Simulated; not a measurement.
Starting structure for a constructed model of the (111) surface of fcc Pd, a pseudomorphic layer of Ir in the other hollow (bottom of the slab: a bare face, its two planes held).

```
CELL_PARAMETERS angstrom
      2.78861     0.00000     0.00000
     -1.39431     2.41501     0.00000
      0.00000     0.00000    30.00000
ATOMIC_POSITIONS crystal
  Pd 0.33333 0.66667 0.26966
  Pd 0.66667 0.33333 0.34555
  Pd 0.00000 0.00000 0.42145
  Pd 0.33333 0.66667 0.49735
  Pd 0.66667 0.33333 0.57324
  Pd 0.00000 0.00000 0.64914
  Ir 0.66667 0.33333 0.73034
```

These are PBE (plane waves to 420 eV, PAW) values and carry that method's errors.

Model: 7-atom slab, 13.8 Å thick at the start, 15x15x1 mesh, Fermi-Dirac 0.1 eV, dipole correction, 2 atoms held, the rest relaxed; start symmetry kept, larger cells not searched; no spin, no spin-orbit, no U. Held atoms (counted from 1): 1, 2.

Which atoms move most when this structure relaxes, how far, and what energy is gained?

the energy falls by 0.13 eV. In PBE it lies 0.06 eV a 1x1 cell over the lowest computed structure of the same composition (a pseudomorphic layer of Ir in the host's stacking). Moves over a fifth of the largest (Å, atoms counted from 1):

```
atom    Δx    Δy     Δz
----  ----  ----  -----
Ir7   0.00  0.00  -0.21
```

Path of the relaxation:

```tsv
step	E − E_final (eV)	largest force component (eV/Å)
1	0.131	1.006
2	0.036	0.870
3	0.001	0.076
4	0.000	0.008
```
